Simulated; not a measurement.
Defect: K vacancy in K2GeF6 (P-3m1), charge state -1. Level of theory: PBE, PAW (plane waves to 420 eV).

72-site cell at the relaxed PBE lattice, the Γ point alone, smearing 0.01 eV, spin-restricted, no finite-size correction. Energies are static. The charge state is imposed; whether it is stable for some Fermi level was not computed. Forms of the defect that were not tried may lie lower.

Barriers: single points on a 2×2×2 k-point mesh shifted by half a step along c at the bands' geometries.

The step: one K atom jumps into the vacancy from a nearby K site. Atoms about the jump, Cartesian Å from the middle of the jump, before and after:

| atom | x0 | y0 | z0 | x1 | y1 | z1 |
|---|---|---|---|---|---|---|
| K1 | 0.00 | 1.51 | 1.28 | 0.00 | -1.51 | -1.28 |
| F2 | 1.62 | -0.74 | 0.95 | 1.61 | -0.81 | 1.13 |
| F3 | -1.61 | 0.81 | -1.13 | -1.62 | 0.74 | -0.95 |
| F4 | -1.62 | -0.74 | 0.95 | -1.61 | -0.81 | 1.13 |
| F5 | 1.61 | 0.81 | -1.13 | 1.62 | 0.74 | -0.94 |

Problem. Give the saddle-point geometry and the barrier.

Solution. 
```json
[
 {"atom": "K1", "x": "-0.01", "y": "-0.01", "z": "0.00"},
 {"atom": "F2", "x": "2.10", "y": "-0.90", "z": "0.72"},
 {"atom": "F3", "x": "-2.11", "y": "0.89", "z": "-0.73"},
 {"atom": "F4", "x": "-1.87", "y": "-0.71", "z": "1.41"},
 {"atom": "F5", "x": "1.86", "y": "0.69", "z": "-1.42"}
]
```
It lies 1.18 eV above the start and 1.18 eV above the end. The check of the saddle point's order was inconclusive, and it lies on a symmetry element of the cell, where a band can be held. Symmetry-equivalent saddle points exist between the same ends.
